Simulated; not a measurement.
Consider PbTiO3 (space group P4mm, No. 99).

```xyz
5
Lattice="3.8604 0.0000 0.0000 0.0000 3.8604 0.0000 0.0000 0.0000 4.2601" Properties=species:S:1:pos:R:3 pbc="T T T"
Ti     1.9302     1.9302     1.9847
Pb     0.0000     0.0000     0.0255
O      1.9302     1.9302     3.7462
O      1.9302     0.0000     1.6077
O      0.0000     1.9302     1.6077
```

Computed with PBEsol, scalar-relativistic without spin-orbit coupling.

Before the change:

- c/a ratio: 1.104
- Gap character: indirect, X → Z
- Lattice parameter a: 3.860 Å
- Band gap: 1.70 eV

The change: a hydrostatic pressure of 4.2 GPa.

Question: Estimate the effect on the c/a ratio.

Answer: The c/a ratio falls by 0.0682 (1.104 → 1.035).

Question: Predict the new gap character.

Answer: The gap character stays indirect, X → Z.

Question: Estimate the effect on the lattice parameter a.

Answer: The lattice parameter a goes up by 0.0102 Å to 3.871 Å.

Question: Predict the new band gap.

Answer: The band gap falls by 0.11 eV, from 1.70 eV to 1.59 eV.

With Pb present, leaving out spin-orbit coupling can change the band edges. Load acts through the strain it causes; cell and atoms are relaxed under it. Stability against distortions was not tested. The final runs are not spin-polarised.
